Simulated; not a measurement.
## ZrN in the rock salt structure (space group Fm-3m, No. 225)

```yaml
crystal:
  lattice:
    - [0.00000, 2.29309, 2.29309]
    - [2.29309, 0.00000, 2.29309]
    - [2.29309, 2.29309, 0.00000]
  atoms:
    - { symbol: N, position: [0.00000, 0.00000, 0.00000] }
    - { symbol: Zr, position: [0.50000, 0.50000, 0.50000] }
```

Level of theory: r2SCAN, spin-orbit coupling left out. Settings: 17×17×17 k-points, 0.05 eV Fermi–Dirac smearing.

| Quantity | Value |
|---|---|
| Volume per atom | 12.06 Å³ |
| Density | 7.25 g/cm³ |
| Band gap | zero |
| Total energy | -2291.860 eV/atom (σ→0; compares only within this code and set-up) |

Stability against distortions was not tested. All final runs are without spin polarisation. An odd electron count without spin: ZrN.
